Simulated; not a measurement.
Input:

```xyz
2
Lattice="0.0000 3.2712 3.2712 3.2712 0.0000 3.2712 3.2712 3.2712 0.0000" Properties=species:S:1:pos:R:3 pbc="T T T"
Hg     0.0000     0.0000     0.0000
Te     1.6356     1.6356     1.6356
```

No spin polarisation.

All numbers come from PBEsol/PAW, no SOC. Γ-centred 9×9×9 mesh, Fermi–Dirac width 0.05 eV.

What is the computed band gap?

Zero.

What pressure does the calculation give?

-0.6 GPa.

A case with no gap was solved on a k-mesh chosen for an insulator, which is coarse for it. With Hg and Te present, leaving out spin-orbit coupling can change the band edges. The cells carry an imposed strain or load. No phonon test of stability was made. All final runs are without spin polarisation. The cell was made from HgTe in the zinc blende structure (space group F-43m, No. 216) by this change: isotropic strain +0.50 %. The zero gap is a property of the material: zinc blende HgTe is a semimetal with inverted bands, whose highest filled and lowest empty levels meet at Γ by symmetry.
